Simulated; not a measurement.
## By hand: surface energy of the Ag(100) slab, the mean of its two faces

We look at the surface energy of the Ag(100) slab, the mean of its two faces. Reaction: 11 Ag (fcc) → cell A.

A: a slab of Ag (fcc, Fm-3m) cut along (100), 11 atoms, square cell of 2.93 Å (8.6 Å²), symmetry P4/mmm within 0.02 Å, 20.7 Å thick under 16 Å of vacuum, in-plane vectors held at the crystal's; planes from bottom to top: Ag × 11; all atoms within 0.5 Å of the crystal's sites, in a cell too small to show a reconstruction; spin state with PBE: run without spin.

The program with PAW potentials; structures come from PBE relaxations, nuclei static, no net charge. The program runs with its PAW set soft_1. A dispersion term (D3(BJ), or D4 for r2SCAN) was computed beside these levels and is taken off wherever the name lacks it.

Total energies of the cells in eV, at zero smearing width. They compare only within one column; the weights balance every element.

| cell | atoms | weight | PBE |
|---|---|---|---|
| A: Ag(100) slab | 11 | +1 | -83495.87291 |
| Ag (fcc) | 1 | −11 | -7590.61518 |

PBE: (-83495.87291) − 11 × (-7590.61518) = 0.8941 eV; dividing by 2 × 8.605 Å² and converting at 16.022 J/m² per eV/Å² gives 0.83 J/m².
